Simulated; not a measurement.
The reference is HfS₂ in the CdI2 type structure (space group P-3m1, No. 164; a = 3.630 Å, c = 5.879 Å; layered, stacked along the Cartesian z axis).

Level of theory: r2SCAN+rVV10, no spin-orbit coupling.

Before the change:

Gap between the host's bands: 1.33 eV

One thing is altered: 0.134 electrons added to each cell, a density of 2.0×10^21 cm⁻³, with a uniform compensating background at fixed cell and a 300 K Fermi–Dirac width.

Question: What does the calculation give for the gap between the host's bands after the change?

Answer: The gap between the host's bands goes up by 0.01 eV, from 1.33 eV to 1.34 eV.

Question: What happens to the Fermi level from band edge?

Answer: The Fermi level relative to the doped band's edge (positive inside the band; to 0.05 eV) amounts to +0.20 eV.

Carriers are added with a uniform compensating background; total energy and stress of such cells depend on the potential's zero and are not compared; many-body gap narrowing is missing at this level. Spin-orbit coupling, missing from the scalar runs, can matter with Hf. Stability against distortions was not tested.
